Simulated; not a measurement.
# ZnTe, response to strain

Consider ZnTe in the zinc blende structure (space group F-43m, No. 216; a = 6.1791 Å). Axes: x, y, z lie along the cube axes.

Strains are applied to the cell and any free atomic positions relax; under biaxial strain the out-of-plane vector relaxes too.

Levels (PAW): PBE (420 eV, no spin-orbit coupling); PBEsol (420 eV, without spin-orbit coupling).

The base cell above is that of PBE; each level relaxes its own structures.

Notes on the quantities. energy relative to the base: free energy F.

```json
[
 {"case": "biaxial strain +1.06 %, plane normal [001], relaxed out of plane", "energy relative to the base, PBE": "+1.2 meV/atom", "energy relative to the base, PBEsol": "+1.3 meV/atom"},
 {"case": "biaxial strain +2.56 %, plane normal [001], relaxed out of plane", "energy relative to the base, PBE": "+6.9 meV/atom", "energy relative to the base, PBEsol": "+7.1 meV/atom"},
 {"case": "biaxial strain −2.08 %, plane normal [110], relaxed out of plane", "energy relative to the base, PBE": "+7.1 meV/atom", "energy relative to the base, PBEsol": "+7.4 meV/atom"},
 {"case": "biaxial strain +1.93 %, plane normal [110], relaxed out of plane", "energy relative to the base, PBE": "+5.8 meV/atom", "energy relative to the base, PBEsol": "+6.1 meV/atom"},
 {"case": "biaxial strain −2.46 %, plane normal [111], relaxed out of plane", "energy relative to the base, PBE": "+11 meV/atom", "energy relative to the base, PBEsol": "+12 meV/atom"},
 {"case": "biaxial strain −2.35 %, plane normal [111], relaxed out of plane", "energy relative to the base, PBE": "+10 meV/atom", "energy relative to the base, PBEsol": "+11 meV/atom"},
 {"case": "isotropic strain −2.62 %", "energy relative to the base, PBE": "+27 meV/atom", "energy relative to the base, PBEsol": "+30 meV/atom"},
 {"case": "isotropic strain +0.78 %", "energy relative to the base, PBE": "+2.1 meV/atom", "energy relative to the base, PBEsol": "+2.3 meV/atom"},
 {"case": "isotropic strain +2.12 %", "energy relative to the base, PBE": "+15 meV/atom", "energy relative to the base, PBEsol": "+16 meV/atom"},
 {"case": "uniaxial strain ε_xx = −2.72 %", "energy relative to the base, PBE": "+4.4 meV/atom", "energy relative to the base, PBEsol": "+4.7 meV/atom"},
 {"case": "uniaxial strain ε_zz = −2.75 %", "energy relative to the base, PBE": "+4.5 meV/atom", "energy relative to the base, PBEsol": "+4.8 meV/atom"},
 {"case": "tensor shear ε_yz = +0.73 %", "energy relative to the base, PBE": "+0.6 meV/atom", "energy relative to the base, PBEsol": "+0.6 meV/atom"}
]
```

The two levels differ by at most about 2.8 meV/atom. They put the cases in the same order.

A biaxial case was relaxed in a doubled cell and then solved in the primitive one. Stability against distortions was not tested.
